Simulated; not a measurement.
Cell and atoms of molten In$_{24}$O$_{38}$Ti: The frame is taken from the liquid, at a set temperature of 2400 K (mean kinetic temperature of the stretch 2405 K), run with the CHGNet potential and a short-range wall. O atoms were pushed apart under 1.9 Å during the dynamics, to hinder bonds among them. The volume is set by the preparation, not predicted. It is a model cell: composition and starting density were chosen by hand, and all elements were melted together. Levels lie close to the Fermi energy in this frame, and no moments were tried. The stretch lasted under a few ps.

```
CELL_PARAMETERS angstrom
      9.61750     0.00000     0.00000
      0.00000     9.61750     0.00000
      0.00000     0.00000     9.61750
ATOMIC_POSITIONS crystal
  In 0.75279 0.63509 0.54292
  In 0.68457 0.59385 0.21922
  In 0.92053 0.98779 0.59724
  In 0.51841 0.22593 0.28770
  In 0.29142 0.07060 0.55800
  In 0.47486 0.03372 0.81794
  In 0.96992 0.34881 0.84350
  In 0.11329 0.69251 0.39727
  In 0.25035 0.59962 0.08211
  In 0.82106 0.29367 0.24538
  In 0.22336 0.20728 0.96382
  In 0.06631 0.92823 0.96705
  In 0.78019 0.08504 0.87930
  In 0.23520 0.33600 0.28098
  In 0.86706 0.72325 0.00797
  In 0.58568 0.38298 0.98675
  In 0.38552 0.42011 0.74486
  In 0.39969 0.72811 0.55380
  In 0.08181 0.70430 0.75969
  In 0.37412 0.88758 0.21910
  In 0.52821 0.72456 0.91105
  In 0.11040 0.33586 0.53051
  In 0.92927 0.95114 0.28349
  In 0.65320 0.95991 0.48260
  O  0.68090 0.40769 0.36347
  O  0.99887 0.16449 0.94475
  O  0.21690 0.74469 0.93248
  O  0.50823 0.02730 0.36297
  O  0.92053 0.21738 0.62736
  O  0.50069 0.44209 0.18827
  O  0.98245 0.35269 0.35549
  O  0.15488 0.39824 0.03460
  O  0.47539 0.24125 0.82551
  O  0.31909 0.82126 0.40371
  O  0.68932 0.59779 0.99768
  O  0.34504 0.29138 0.46300
  O  0.63250 0.71779 0.37296
  O  0.46226 0.73540 0.10017
  O  0.27332 0.59346 0.30637
  O  0.15000 0.81460 0.60111
  O  0.24146 0.00981 0.87371
  O  0.88699 0.81434 0.45544
  O  0.28381 0.57321 0.66931
  O  0.01398 0.68563 0.15670
  O  0.57843 0.19641 0.54233
  O  0.61089 0.93204 0.92308
  O  0.17070 0.29441 0.74341
  O  0.10795 0.09790 0.42702
  O  0.42294 0.52986 0.93282
  O  0.91565 0.93440 0.80369
  O  0.43482 0.95723 0.62498
  O  0.77049 0.30586 0.86647
  O  0.93076 0.59239 0.84867
  O  0.70978 0.02406 0.67688
  O  0.62814 0.47295 0.64078
  O  0.36544 0.22110 0.13438
  O  0.97521 0.58572 0.58716
  O  0.67077 0.21790 0.12239
  O  0.14623 0.97221 0.17592
  O  0.59755 0.72513 0.67337
  O  0.81796 0.84862 0.15236
  O  0.81378 0.09973 0.40109
  Ti 0.70964 0.29735 0.54743
```

Computed with PBE, scalar-relativistic without spin-orbit coupling (plane waves to 420 eV, PAW). Sampling: the zone centre alone; Fermi-Dirac width 0.1 eV; no spin polarisation. One k-point is coarse where levels lie close to the Fermi energy, as here: forces can move by some tenths of an eV/Å on a denser mesh.

Task: What static pressure (without the ions' kinetic part) does the frame have on this sampling and cutoff?

Result: 5.66 GPa

Task: Give the DFT forces beside those of the CHGNet potential, and the mean absolute difference of the components.

Result: 
```json
[
 {"atom": "In1", "Fx": "0.65", "Fy": "-0.54", "Fz": "0.94", "Fx CHGNet": "0.66", "Fy CHGNet": "-0.36", "Fz CHGNet": "0.73"},
 {"atom": "In2", "Fx": "-2.62", "Fy": "-0.11", "Fz": "-0.23", "Fx CHGNet": "-1.96", "Fy CHGNet": "-0.15", "Fz CHGNet": "-0.54"},
 {"atom": "In3", "Fx": "2.33", "Fy": "1.40", "Fz": "-0.52", "Fx CHGNet": "2.18", "Fy CHGNet": "1.56", "Fz CHGNet": "-0.69"},
 {"atom": "In4", "Fx": "0.17", "Fy": "1.15", "Fz": "0.05", "Fx CHGNet": "0.18", "Fy CHGNet": "1.61", "Fz CHGNet": "0.10"},
 {"atom": "In5", "Fx": "-3.56", "Fy": "1.17", "Fz": "-3.08", "Fx CHGNet": "-3.40", "Fy CHGNet": "1.07", "Fz CHGNet": "-2.98"},
 {"atom": "In6", "Fx": "-2.06", "Fy": "0.08", "Fz": "-0.65", "Fx CHGNet": "-1.83", "Fy CHGNet": "0.16", "Fz CHGNet": "-0.36"},
 {"atom": "In7", "Fx": "1.22", "Fy": "2.16", "Fz": "-0.93", "Fx CHGNet": "1.23", "Fy CHGNet": "1.94", "Fz CHGNet": "-0.92"},
 {"atom": "In8", "Fx": "-1.96", "Fy": "0.78", "Fz": "1.44", "Fx CHGNet": "-1.98", "Fy CHGNet": "0.78", "Fz CHGNet": "1.49"},
 {"atom": "In9", "Fx": "0.01", "Fy": "-0.77", "Fz": "0.17", "Fx CHGNet": "-0.09", "Fy CHGNet": "-0.58", "Fz CHGNet": "0.15"},
 {"atom": "In10", "Fx": "1.65", "Fy": "-1.41", "Fz": "-0.33", "Fx CHGNet": "1.42", "Fy CHGNet": "-1.19", "Fz CHGNet": "-0.49"},
 {"atom": "In11", "Fx": "0.36", "Fy": "-0.34", "Fz": "-0.14", "Fx CHGNet": "0.27", "Fy CHGNet": "-0.45", "Fz CHGNet": "-0.14"},
 {"atom": "In12", "Fx": "2.36", "Fy": "1.11", "Fz": "1.10", "Fx CHGNet": "1.80", "Fy CHGNet": "0.96", "Fz CHGNet": "1.39"},
 {"atom": "In13", "Fx": "-0.21", "Fy": "0.75", "Fz": "0.79", "Fx CHGNet": "-0.13", "Fy CHGNet": "0.84", "Fz CHGNet": "0.47"},
 {"atom": "In14", "Fx": "-0.59", "Fy": "1.09", "Fz": "-2.92", "Fx CHGNet": "-0.53", "Fy CHGNet": "0.99", "Fz CHGNet": "-2.32"},
 {"atom": "In15", "Fx": "0.39", "Fy": "-2.62", "Fz": "-2.89", "Fx CHGNet": "0.43", "Fy CHGNet": "-2.55", "Fz CHGNet": "-2.30"},
 {"atom": "In16", "Fx": "0.33", "Fy": "-0.62", "Fz": "-0.20", "Fx CHGNet": "0.28", "Fy CHGNet": "-0.56", "Fz CHGNet": "0.00"},
 {"atom": "In17", "Fx": "0.81", "Fy": "-1.51", "Fz": "-0.52", "Fx CHGNet": "0.91", "Fy CHGNet": "-1.31", "Fz CHGNet": "-0.35"},
 {"atom": "In18", "Fx": "1.80", "Fy": "-1.87", "Fz": "3.57", "Fx CHGNet": "1.66", "Fy CHGNet": "-1.80", "Fz CHGNet": "3.48"},
 {"atom": "In19", "Fx": "1.32", "Fy": "-1.68", "Fz": "-1.27", "Fx CHGNet": "1.21", "Fy CHGNet": "-1.85", "Fz CHGNet": "-1.04"},
 {"atom": "In20", "Fx": "0.22", "Fy": "1.37", "Fz": "-0.80", "Fx CHGNet": "0.01", "Fy CHGNet": "1.06", "Fz CHGNet": "-0.90"},
 {"atom": "In21", "Fx": "0.92", "Fy": "-0.16", "Fz": "-3.12", "Fx CHGNet": "0.76", "Fy CHGNet": "-0.26", "Fz CHGNet": "-3.09"},
 {"atom": "In22", "Fx": "-2.22", "Fy": "-0.71", "Fz": "2.31", "Fx CHGNet": "-2.04", "Fy CHGNet": "-0.78", "Fz CHGNet": "1.87"},
 {"atom": "In23", "Fx": "2.83", "Fy": "1.24", "Fz": "0.73", "Fx CHGNet": "2.88", "Fy CHGNet": "1.28", "Fz CHGNet": "0.46"},
 {"atom": "In24", "Fx": "-0.25", "Fy": "-1.68", "Fz": "0.57", "Fx CHGNet": "-0.09", "Fy CHGNet": "-1.41", "Fz CHGNet": "0.95"},
 {"atom": "O25", "Fx": "1.02", "Fy": "-0.69", "Fz": "1.53", "Fx CHGNet": "0.63", "Fy CHGNet": "-1.26", "Fz CHGNet": "2.04"},
 {"atom": "O26", "Fx": "-0.31", "Fy": "-1.64", "Fz": "1.68", "Fx CHGNet": "-0.17", "Fy CHGNet": "-1.46", "Fz CHGNet": "1.39"},
 {"atom": "O27", "Fx": "-0.99", "Fy": "0.72", "Fz": "-0.59", "Fx CHGNet": "-1.08", "Fy CHGNet": "0.80", "Fz CHGNet": "-0.73"},
 {"atom": "O28", "Fx": "-2.70", "Fy": "-0.15", "Fz": "-3.22", "Fx CHGNet": "-2.81", "Fy CHGNet": "-0.42", "Fz CHGNet": "-3.42"},
 {"atom": "O29", "Fx": "-0.72", "Fy": "1.31", "Fz": "0.14", "Fx CHGNet": "-1.11", "Fy CHGNet": "1.41", "Fz CHGNet": "0.13"},
 {"atom": "O30", "Fx": "0.55", "Fy": "0.20", "Fz": "0.00", "Fx CHGNet": "0.52", "Fy CHGNet": "0.07", "Fz CHGNet": "0.02"},
 {"atom": "O31", "Fx": "2.00", "Fy": "1.12", "Fz": "-0.73", "Fx CHGNet": "1.89", "Fy CHGNet": "1.16", "Fz CHGNet": "-0.59"},
 {"atom": "O32", "Fx": "-0.28", "Fy": "0.59", "Fz": "0.88", "Fx CHGNet": "-0.26", "Fy CHGNet": "0.58", "Fz CHGNet": "0.77"},
 {"atom": "O33", "Fx": "-0.26", "Fy": "1.43", "Fz": "0.93", "Fx CHGNet": "-0.32", "Fy CHGNet": "1.52", "Fz CHGNet": "0.85"},
 {"atom": "O34", "Fx": "-2.19", "Fy": "1.82", "Fz": "-1.65", "Fx CHGNet": "-2.10", "Fy CHGNet": "1.80", "Fz CHGNet": "-1.53"},
 {"atom": "O35", "Fx": "0.65", "Fy": "-0.64", "Fz": "0.87", "Fx CHGNet": "0.25", "Fy CHGNet": "-0.76", "Fz CHGNet": "0.55"},
 {"atom": "O36", "Fx": "-0.93", "Fy": "-0.35", "Fz": "0.42", "Fx CHGNet": "-1.21", "Fy CHGNet": "-0.28", "Fz CHGNet": "0.17"},
 {"atom": "O37", "Fx": "-0.34", "Fy": "0.84", "Fz": "1.82", "Fx CHGNet": "-0.53", "Fy CHGNet": "0.99", "Fz CHGNet": "1.81"},
 {"atom": "O38", "Fx": "-1.62", "Fy": "0.93", "Fz": "3.03", "Fx CHGNet": "-1.46", "Fy CHGNet": "1.03", "Fz CHGNet": "2.94"},
 {"atom": "O39", "Fx": "-0.46", "Fy": "-2.79", "Fz": "-1.01", "Fx CHGNet": "-0.21", "Fy CHGNet": "-2.99", "Fz CHGNet": "-0.94"},
 {"atom": "O40", "Fx": "0.04", "Fy": "1.46", "Fz": "-1.06", "Fx CHGNet": "0.18", "Fy CHGNet": "1.61", "Fz CHGNet": "-1.25"},
 {"atom": "O41", "Fx": "2.05", "Fy": "1.30", "Fz": "-0.63", "Fx CHGNet": "1.91", "Fy CHGNet": "1.14", "Fz CHGNet": "-0.68"},
 {"atom": "O42", "Fx": "0.17", "Fy": "0.99", "Fz": "0.28", "Fx CHGNet": "0.35", "Fy CHGNet": "0.81", "Fz CHGNet": "0.19"},
 {"atom": "O43", "Fx": "-0.86", "Fy": "2.06", "Fz": "-1.84", "Fx CHGNet": "-1.03", "Fy CHGNet": "1.96", "Fz CHGNet": "-1.75"},
 {"atom": "O44", "Fx": "1.91", "Fy": "-1.05", "Fz": "1.70", "Fx CHGNet": "2.46", "Fy CHGNet": "-0.94", "Fz CHGNet": "1.55"},
 {"atom": "O45", "Fx": "-2.64", "Fy": "-1.00", "Fz": "-0.20", "Fx CHGNet": "-2.84", "Fy CHGNet": "-1.50", "Fz CHGNet": "-0.17"},
 {"atom": "O46", "Fx": "1.52", "Fy": "-0.57", "Fz": "1.72", "Fx CHGNet": "1.42", "Fy CHGNet": "-0.68", "Fz CHGNet": "1.72"},
 {"atom": "O47", "Fx": "0.85", "Fy": "0.75", "Fz": "-0.47", "Fx CHGNet": "0.87", "Fy CHGNet": "0.85", "Fz CHGNet": "-0.39"},
 {"atom": "O48", "Fx": "0.94", "Fy": "0.06", "Fz": "1.77", "Fx CHGNet": "1.37", "Fy CHGNet": "0.16", "Fz CHGNet": "1.92"},
 {"atom": "O49", "Fx": "0.03", "Fy": "-0.79", "Fz": "-0.91", "Fx CHGNet": "-0.08", "Fy CHGNet": "-0.75", "Fz CHGNet": "-0.82"},
 {"atom": "O50", "Fx": "1.24", "Fy": "-2.22", "Fz": "1.62", "Fx CHGNet": "1.26", "Fy CHGNet": "-2.03", "Fz CHGNet": "1.49"},
 {"atom": "O51", "Fx": "1.75", "Fy": "-2.01", "Fz": "0.93", "Fx CHGNet": "1.54", "Fy CHGNet": "-2.11", "Fz CHGNet": "0.49"},
 {"atom": "O52", "Fx": "-2.53", "Fy": "-0.26", "Fz": "0.34", "Fx CHGNet": "-2.48", "Fy CHGNet": "-0.19", "Fz CHGNet": "0.39"},
 {"atom": "O53", "Fx": "-0.25", "Fy": "-0.89", "Fz": "0.87", "Fx CHGNet": "-0.12", "Fy CHGNet": "-0.97", "Fz CHGNet": "0.78"},
 {"atom": "O54", "Fx": "0.24", "Fy": "0.02", "Fz": "-0.09", "Fx CHGNet": "0.13", "Fy CHGNet": "-0.02", "Fz CHGNet": "-0.08"},
 {"atom": "O55", "Fx": "0.80", "Fy": "-2.78", "Fz": "-0.89", "Fx CHGNet": "0.75", "Fy CHGNet": "-2.69", "Fz CHGNet": "-0.90"},
 {"atom": "O56", "Fx": "-1.34", "Fy": "-0.81", "Fz": "0.29", "Fx CHGNet": "-1.12", "Fy CHGNet": "-0.62", "Fz CHGNet": "0.31"},
 {"atom": "O57", "Fx": "0.03", "Fy": "-1.09", "Fz": "-1.81", "Fx CHGNet": "0.09", "Fy CHGNet": "-1.10", "Fz CHGNet": "-1.68"},
 {"atom": "O58", "Fx": "0.50", "Fy": "-0.66", "Fz": "-0.57", "Fx CHGNet": "0.31", "Fy CHGNet": "-0.76", "Fz CHGNet": "-0.40"},
 {"atom": "O59", "Fx": "-0.53", "Fy": "-0.54", "Fz": "-0.44", "Fx CHGNet": "-0.37", "Fy CHGNet": "-0.62", "Fz CHGNet": "-0.32"},
 {"atom": "O60", "Fx": "-1.18", "Fy": "0.96", "Fz": "0.47", "Fx CHGNet": "-1.01", "Fy CHGNet": "0.82", "Fz CHGNet": "0.53"},
 {"atom": "O61", "Fx": "-2.82", "Fy": "1.81", "Fz": "-0.16", "Fx CHGNet": "-2.96", "Fy CHGNet": "1.78", "Fz CHGNet": "0.04"},
 {"atom": "O62", "Fx": "-0.51", "Fy": "0.14", "Fz": "-1.02", "Fx CHGNet": "-0.56", "Fy CHGNet": "-0.03", "Fz CHGNet": "-0.81"},
 {"atom": "Ti63", "Fx": "3.26", "Fy": "4.13", "Fz": "1.94", "Fx CHGNet": "4.09", "Fy CHGNet": "4.70", "Fz CHGNet": "1.40"}
]
```
(forces in eV/Å)
Mean absolute difference 0.159 eV/Å against an r.m.s. DFT component of 1.43 eV/Å.
